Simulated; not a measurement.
Start from Eu in the bcc (W type) structure (space group Im-3m, No. 229; a = 4.2360 Å; ferromagnetic).

The values are results of PBEsol/PAW, scalar-relativistic without spin-orbit coupling, not measurements.

One change was made to it. Results:

The lattice parameter a decreases by 1.178 Å to 3.058 Å; the band gap is still zero.

Which change produced these results?
(A) Eu → Y
(B) Eu → Zn
(C) Eu → Be

B, Eu → Zn. For comparison, the lattice parameter a in the other runs: Eu → Be gives 2.493 Å; Eu → Y gives 3.974 Å.

Other magnetic orders, which the real material may have, were not ruled out. The state of the 4f shell was not checked for lower solutions. Stability against distortions was not tested. Y takes the bcc structure only at high temperature; at room temperature it is hexagonal close-packed. For Zn and Be in this form, whether it has been made was not checked. Spin-polarised in the final run: base; the other runs are not. Y has a high density of states at the Fermi level and may be magnetic at this level. This is not the structure that Zn has at room temperature and ambient pressure. This is not the structure that Be has at room temperature and ambient pressure.
